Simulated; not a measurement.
Take InSe (space group R3m, No. 160; layered, stacked along the Cartesian z axis) as the base.

```xyz
4
Lattice="2.0185 1.1654 8.3009 -2.0185 1.1654 8.3009 0.0000 -2.3307 8.3009" Properties=species:S:1:pos:R:3 pbc="T T T"
In     0.0000     0.0000    22.1086
In     0.0000     0.0000    24.9018
Se     0.0000     0.0000     9.5840
Se     0.0000     0.0000     4.2250
```

Computed with DFT with PBE-D3(BJ), PAW potentials and a 420 eV plane-wave cutoff, scalar-relativistic without spin-orbit coupling, earlier PAW set.

One change was made to it. Results:

```csv
quantity,base,after
band gap,0.30 eV,zero
density,5.49 g/cm³,10.99 g/cm³
shortest interatomic distance,2.660 Å,2.570 Å
```

Problem. What was done to the base?
A. pressure 75 GPa
B. pressure 30 GPa
C. pressure 15 GPa

Solution. A, pressure 75 GPa. For comparison, the density in the other runs: pressure 30 GPa gives 8.08 g/cm³; pressure 15 GPa gives 7.09 g/cm³.

A case with no gap was solved on a k-mesh chosen for an insulator, which is coarse for it. From pressure 75 GPa on, the axis ratios lie over 15 % from the base's, so the cell there is far from its starting form. Load acts through the strain it causes; cell and atoms are relaxed under it. Whether these cells are dynamically stable was not tested. Competing high-pressure phases were not computed. All final runs are without spin polarisation. A zero or small gap of InSe can be the functional's error rather than a property of the material.
